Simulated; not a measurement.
Structures of equal composition on the (111) surface of fcc Pd: a pseudomorphic layer of Os in the host's stacking; a pseudomorphic layer of Os in the other hollow. The slabs share one bottom face, and each structure is named by its start. These are constructed structures in small cells; real faces may alloy, dewet or reconstruct in larger ones, and not all known structures of the face are among them. Slabs of six Pd layers, about 11 Å thick without the Os layer, Fermi-Dirac smearing of 0.1 eV. Bottom of the slabs: a bare face, its two planes held. Relaxed from the named starts with such symmetry as they have, on meshes of like density; energies extrapolated to zero smearing; no spin-orbit coupling, no U. Spin-polarised runs, if any, are marked in brackets, and their order is one that fits the cell; the others ran without spin.

Calculation: PBE (plane waves to 420 eV, PAW).

Question: Put the candidates in order of energy per 1x1 cell, lowest first, for PBE.

Answer: a pseudomorphic layer of Os in the host's stacking (0.000 eV), a pseudomorphic layer of Os in the other hollow (0.064 eV)
